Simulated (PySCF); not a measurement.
PySCF 2.14.0, HF/def2-svp, cosx: Li(HMDS) ([Li][N]([Si](C)(C)C)[Si](C)(C)C), 28 atoms. The geometry is a generated start, not checked to be a minimum at this level.

```python
import time
import numpy
from pyscf import lib
from pyscf import gto, scf, dft, mp, cc, sgx
lib.logger.TIMER_LEVEL = 4
t0 = time.perf_counter()

mol = gto.M(
    atom='''
Li     1.47920000    -0.88940000    -2.01010000
N      0.54710000    -0.27210000    -0.61470000
Si     1.22800000     0.71670000     0.60100000
C      3.10680000     0.39890000     0.44560000
C      0.92090000     2.58010000     0.30000000
C      0.66030000     0.33070000     2.37990000
Si    -1.08120000    -0.77020000    -0.72100000
C     -1.59690000    -2.11170000     0.53750000
C     -2.38340000     0.62190000    -0.65960000
C     -1.12290000    -1.58080000    -2.45830000
H      3.46450000     0.70450000    -0.53720000
H      3.67630000     0.94560000     1.18860000
H      3.32510000    -0.65790000     0.57220000
H      1.31090000     2.89360000    -0.66400000
H     -0.14240000     2.79020000     0.30620000
H      1.38550000     3.19860000     1.06170000
H     -0.39240000     0.56730000     2.49270000
H      1.21080000     0.90240000     3.12030000
H      0.78600000    -0.72170000     2.60820000
H     -2.49840000    -2.63340000     0.23290000
H     -0.80930000    -2.84910000     0.65750000
H     -1.78250000    -1.67260000     1.51140000
H     -2.34660000     1.11780000     0.30440000
H     -2.18750000     1.37070000    -1.41970000
H     -3.39330000     0.25320000    -0.80310000
H     -2.09870000    -1.97700000    -2.71110000
H     -0.40980000    -2.40680000    -2.50020000
H     -0.85610000    -0.84950000    -3.22100000
''',
    basis='def2-svp',
    max_memory=4000,
    verbose=4,
)
mf = scf.RHF(mol)
mf = sgx.sgx_fit(mf, pjs=True)
mf.with_df.dfj = True
mf.chkfile = None
mf.kernel()
print('SCF converged:', mf.converged)
print('E(SCF) = %.10f' % mf.e_tot)
print('basis functions:', mol.nao_nr())
print('integrals held in memory:', getattr(mf, '_eri', None) is not None)
t1 = time.perf_counter()
print('wall of the SCF part: %.3f s' % (t1 - t0))
print('run ended')
```

```bash
OMP_NUM_THREADS=32 OPENBLAS_NUM_THREADS=1 python -u run.py
```

The program reports basis functions: 233.

It runs on a single node (Arm Neoverse V2, 96 cores on 1 socket, no SMT, 1 L3 cache group; 94 cores' worth of CPU time may be used).

On 32 threads, 1 BLAS thread this takes 13 s. Wall times, medians of two to five repeats, each run alone on the node (launch to exit). Processes are pinned to neighbouring cores unless said otherwise. The build: PyPI wheel: OpenMP (GNU), a bundled serial OpenBLAS 0.3.3 under its C layer, NumPy's threaded OpenBLAS held to generic ARMv8 kernels, libcint, Libxc; another build can shift the numbers. Scratch files lie in a memory file system.

Q: Speed this job up; the result has to stay within 1.0 meV/atom in energy. Keep to 32 cores.

A: One answer among several that fit: going from two_electron_scheme = COSX exchange (sgx_fit, pjs) with fitted J to two_electron_scheme = exact four-centre integrals, one of the fastest among the values tried that keep the result.

```diff
-mf = sgx.sgx_fit(mf, pjs=True)
-mf.with_df.dfj = True
```

Time: 13 s to 1.7 s (7.8× as fast). These two results differ by: energy 0.15 meV/atom. Others tried: two_electron_scheme = exact four-centre integrals, mol.max_memory = 200000 MB, aux = not set, mf.with_df.grids_level_i = not set, mf.with_df.grids_level_f = not set (1.7 s); two_electron_scheme = density fitting of J alone, exact K, aux = chosen by PySCF (default), mf.with_df.grids_level_i = not set, mf.with_df.grids_level_f = not set (2.3 s); two_electron_scheme = density fitting, aux = chosen by PySCF (default), mf.with_df.grids_level_i = not set, mf.with_df.grids_level_f = not set (2.6 s); two_electron_scheme = density fitting, aux = def2-universal-jkfit, mf.with_df.grids_level_i = not set, mf.with_df.grids_level_f = not set (2.6 s); two_electron_scheme = density fitting, aux = autoaux, mf.with_df.grids_level_i = not set, mf.with_df.grids_level_f = not set (3.7 s); two_electron_scheme = COSX exchange (sgx_fit, pjs) with fitted J, aux = chosen by PySCF (default), mf.with_df.grids_level_i = 1, mf.with_df.grids_level_f = 1 (7.1 s); two_electron_scheme = exact four-centre integrals, mol.max_memory = 500 MB, aux = not set, mf.with_df.grids_level_i = not set, mf.with_df.grids_level_f = not set (13 s); two_electron_scheme = COSX exchange (sgx_fit, pjs=False) with fitted J, aux = chosen by PySCF (default), mf.with_df.grids_level_i = 2 (default), mf.with_df.grids_level_f = 2 (default) (14 s); two_electron_scheme = COSX exchange (sgx_fit, pjs) with fitted J, aux = chosen by PySCF (default), mf.with_df.grids_level_i = 1, mf.with_df.grids_level_f = 3 (19 s). Launch, exit and the like take 0.44 s of the 1.7 s. 3 planned settings were not run, for want of time.
